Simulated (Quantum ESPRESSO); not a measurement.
# A self-consistent single point of RbH (Fm-3m, 2 atoms in the cell) with Quantum ESPRESSO

Method of the run: LDA (PZ), GBRV 1.5 ultrasoft (LDA) pseudopotentials (plane waves; Quantum ESPRESSO).

This input was run:

```fortran
&control
  calculation = 'scf',
  outdir = './tmp',
  pseudo_dir = './',
  verbosity = 'high',
  tprnfor = .true.,
  tstress = .true.,
/
&system
  ibrav = 0,
  nat = 2,
  ntyp = 2,
  ecutwfc = 40,
  ecutrho = 200,
  occupations = 'fixed',
  nbnd = 11,
/
&electrons
  conv_thr = 1.0e-11,
  mixing_beta = 0.4,
/
ATOMIC_SPECIES
Rb    85.4678  rb_lda_v1.uspp.F.UPF
H      1.0080  h_lda_v1.4.uspp.F.UPF
ATOMIC_POSITIONS alat
Rb    0.70710678    0.70710678    0.70710678
H     0.00000000    0.00000000    0.00000000
K_POINTS automatic
7 7 7  0 0 0
CELL_PARAMETERS angstrom
   0.00000000     2.98906000     2.98906000
   2.98906000     0.00000000     2.98906000
   2.98906000     2.98906000     0.00000000
```

The program printed (abridged):

```
     Message from routine setup:
     using ibrav=0 with symmetry is DISCOURAGED, use correct ibrav instead
     G-vector sticks info
     --------------------
     sticks:   dense  smooth     PW     G-vecs:    dense   smooth      PW
     Sum         871     703    211                17153    12339    2085

     bravais-lattice index     =            0
     lattice parameter (alat)  =       7.9882  a.u.
     unit-cell volume          =     360.4379 (a.u.)^3
     number of atoms/cell      =            2
     number of atomic types    =            2
     number of electrons       =        10.00
     number of Kohn-Sham states=           11
     kinetic-energy cutoff     =      40.0000  Ry
     charge density cutoff     =     200.0000  Ry
     scf convergence threshold =      1.0E-11
     mixing beta               =       0.4000
     number of iterations used =            8  plain     mixing
     Exchange-correlation=  SLA  PZ   NOGX NOGC
                           (   1   1   0   0   0   0   0)

     crystal axes: (cart. coord. in units of alat)
               a(1) = (   0.000000   0.707107   0.707107 )
               a(2) = (   0.707107   0.000000   0.707107 )
               a(3) = (   0.707107   0.707107   0.000000 )

     reciprocal axes: (cart. coord. in units 2 pi/alat)
               b(1) = ( -0.707107  0.707107  0.707107 )
               b(2) = (  0.707107 -0.707107  0.707107 )
               b(3) = (  0.707107  0.707107 -0.707107 )

     ./rb_lda_v1.uspp.F.UPF
     Pseudo is Ultrasoft + core correction, Zval =  9.0
     Using radial grid of  881 points,  6 beta functions with:
     Q(r) pseudized with  8 coefficients,  rinner =    1.900   1.900   1.900
                                                       1.900   1.900

     ./h_lda_v1.4.uspp.F.UPF
     Pseudo is Ultrasoft, Zval =  1.0
     Using radial grid of  615 points,  2 beta functions with:
     Q(r) pseudized with  8 coefficients,  rinner =    0.700

     atomic species   valence    mass     pseudopotential
     Rb                9.00    85.46780     Rb( 1.00)
     H                 1.00     1.00800     H ( 1.00)

     48 Sym. Ops., with inversion, found

   Cartesian axes

     site n.     atom                  positions (alat units)
         1        Rb     tau(   1) = (   0.7071068   0.7071068   0.7071068  )
         2        H      tau(   2) = (   0.0000000   0.0000000   0.0000000  )

   Crystallographic axes

     site n.     atom                  positions (cryst. coord.)
         1        Rb     tau(   1) = (  0.5000000  0.5000000  0.5000000  )
         2        H      tau(   2) = (  0.0000000  0.0000000  0.0000000  )

     number of k points=    20
                       cart. coord. in units 2pi/alat
        k(    1) = (   0.0000000   0.0000000   0.0000000), wk =   0.0058309
        k(    2) = (   0.1010153   0.1010153  -0.1010153), wk =   0.0466472
        k(    3) = (   0.2020305   0.2020305  -0.2020305), wk =   0.0466472
   [... 17 lines left out ...]

     Dense  grid:    17153 G-vectors     FFT dimensions: (  36,  36,  36)

     Smooth grid:    12339 G-vectors     FFT dimensions: (  36,  36,  36)

     Initial potential from superposition of free atoms

     starting charge       9.4956, renormalised to      10.0000

     negative rho (up, down):  6.731E-02 0.000E+00

     Self-consistent Calculation

     iteration #  1     ecut=    40.00 Ry     beta= 0.40
     Davidson diagonalization with overlap

---- Real-time Memory Report at c_bands before calling an iterative solver
            90 MiB given to the printing process from OS
            22 MiB allocation reported by mallinfo(arena+hblkhd)
------------------
     ethr =  1.00E-02,  avg # of iterations =  3.8

     negative rho (up, down):  6.436E-02 0.000E+00

     total energy              =     -54.42000778 Ry
     estimated scf accuracy    <       0.30883040 Ry

     iteration #  2     ecut=    40.00 Ry     beta= 0.40
     Davidson diagonalization with overlap

---- Real-time Memory Report at c_bands before calling an iterative solver
           102 MiB given to the printing process from OS
            28 MiB allocation reported by mallinfo(arena+hblkhd)
------------------
     ethr =  3.09E-03,  avg # of iterations =  1.1

     negative rho (up, down):  6.364E-02 0.000E+00

     total energy              =     -54.43386769 Ry
     estimated scf accuracy    <       0.02734665 Ry

     iteration #  3     ecut=    40.00 Ry     beta= 0.40
     Davidson diagonalization with overlap

---- Real-time Memory Report at c_bands before calling an iterative solver
           104 MiB given to the printing process from OS
            29 MiB allocation reported by mallinfo(arena+hblkhd)
------------------
     ethr =  2.73E-04,  avg # of iterations =  2.0

     negative rho (up, down):  6.456E-02 0.000E+00

     total energy              =     -54.44033560 Ry
     estimated scf accuracy    <       0.00136295 Ry

   [... 6 blocks of this kind left out ...]

     iteration # 10     ecut=    40.00 Ry     beta= 0.40
     Davidson diagonalization with overlap

---- Real-time Memory Report at c_bands before calling an iterative solver
           107 MiB given to the printing process from OS
            31 MiB allocation reported by mallinfo(arena+hblkhd)
------------------
     ethr =  5.58E-13,  avg # of iterations =  1.1

     negative rho (up, down):  6.414E-02 0.000E+00

     total energy              =     -54.44039836 Ry
     estimated scf accuracy    <          5.2E-11 Ry

     iteration # 11     ecut=    40.00 Ry     beta= 0.40
     Davidson diagonalization with overlap

---- Real-time Memory Report at c_bands before calling an iterative solver
           107 MiB given to the printing process from OS
            31 MiB allocation reported by mallinfo(arena+hblkhd)
------------------
     ethr =  5.22E-13,  avg # of iterations =  1.6

     negative rho (up, down):  6.414E-02 0.000E+00

     End of self-consistent calculation

          k = 0.0000 0.0000 0.0000 (  1471 PWs)   bands (ev):

   -23.8961  -7.7681  -7.7681  -7.7681   0.1522   8.8351   8.8351   8.8351
     8.8980  10.7507  10.7507

     occupation numbers
     1.0000   1.0000   1.0000   1.0000   1.0000   0.0000   0.0000   0.0000
     0.0000   0.0000   0.0000

          k = 0.1010 0.1010-0.1010 (  1528 PWs)   bands (ev):

   -23.8878  -7.8850  -7.7801  -7.7801   0.4651   7.7994   8.8525   8.9504
     8.9504  10.3282  10.3282

     occupation numbers
     1.0000   1.0000   1.0000   1.0000   1.0000   0.0000   0.0000   0.0000
     0.0000   0.0000   0.0000

   [... 18 blocks of this kind left out ...]

     highest occupied, lowest unoccupied level (ev):     2.1012    4.9444

!    total energy              =     -54.44039836 Ry
     estimated scf accuracy    <          4.1E-12 Ry

     The total energy is the sum of the following terms:
     one-electron contribution =     -15.85350096 Ry
     hartree contribution      =      10.11101961 Ry
     xc contribution           =     -13.68211206 Ry
     ewald contribution        =     -35.01580494 Ry

     convergence has been achieved in  11 iterations

     negative rho (up, down):  6.414E-02 0.000E+00

     Forces acting on atoms (cartesian axes, Ry/au):

     atom    1 type  1   force =     0.00000000   -0.00000000    0.00000000
     atom    2 type  2   force =    -0.00000000    0.00000000   -0.00000000

     Total force =     0.000000     Total SCF correction =     0.000000

     negative rho (up, down):  6.414E-02 0.000E+00
          total   stress  (Ry/bohr**3)                   (kbar)     P=      -12.18
  -0.00008282  -0.00000000  -0.00000000          -12.18       -0.00       -0.00
  -0.00000000  -0.00008282   0.00000000           -0.00      -12.18        0.00
  -0.00000000   0.00000000  -0.00008282           -0.00        0.00      -12.18

   JOB DONE.
```

The run converged in 11 iterations.

The starting cell comes from a database of computed structures (which also holds hypothetical and non-ambient phases and stackings), without a prior relaxation at this level. Its lattice was rescaled by up to half a per cent. Another mesh or the band path of this cell gives a smaller gap, so this value is not converged in the mesh.
